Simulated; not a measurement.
Given:

```xyz
2
Lattice="2.2223 0.0000 0.0000 1.1112 1.9246 0.0000 0.0000 0.0000 3.5689" Properties=species:S:1:pos:R:3 pbc="T T T"
Be     1.1112     0.6415     2.6767
Be     2.2223     1.2831     0.8922
```

No spin polarisation.

Method: Kohn–Sham DFT with the r2SCAN functional, run with PAW and 500 eV plane waves, no spin-orbit coupling. k-mesh 29×29×16 (Γ-centred); smearing 0.1 eV (Fermi–Dirac).

Q: What pressure (mean of the normal stresses, compression positive) does the calculation give?

A: 4.5 GPa.

Q: What band gap does the calculation give?

A: Zero.

The cells carry an imposed strain or load. Whether these cells are dynamically stable was not tested. The cell was made from Be in the hcp (Mg type) structure (space group P6_3/mmc, No. 194) by this change: biaxial strain −1.74 %, plane normal [001], relaxed out of plane.
